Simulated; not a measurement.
Consider interstitial O in wurtzite ZnO, neutral cell. These are PBE, PAW (plane waves to 420 eV) values and carry that method's errors.

Cell of 72 host sites held at the relaxed PBE lattice; one k-point at (0.125, 0.250, 0.250); Fermi-Dirac width 0.01 eV, spin-restricted; finite-size errors left in. No zero-point or tunnelling terms. The charge state is imposed; whether it is stable for some Fermi level was not computed. Sites that were not tried may lie lower.

Barriers: single points on a 2×2×2 k-point mesh shifted by half a step along c at the bands' geometries.

The step: a concerted move, in which O travels most; the atom moves 1.15 Å along (-0.05, -0.17, 0.20) of the unit cell; the moving atom starts with neighbours O at 1.47; 2 Zn at 1.95 Å and ends with O at 1.48; 2 Zn at 1.95 Å.

**Question.** Give the energy barrier of this step at the level PBE, PAW.

**Answer.** 228 meV, the same both ways to within 1 meV. At the saddle the moving atom has neighbours O at 1.54; Zn at 1.94, Zn at 2.12, Zn at 2.18 Å. The program found a first-order saddle point. The moving atom keeps a close O neighbour throughout, as in a split interstitial (an O–O pair) that turns, so this barrier alone is not that of long-range diffusion.
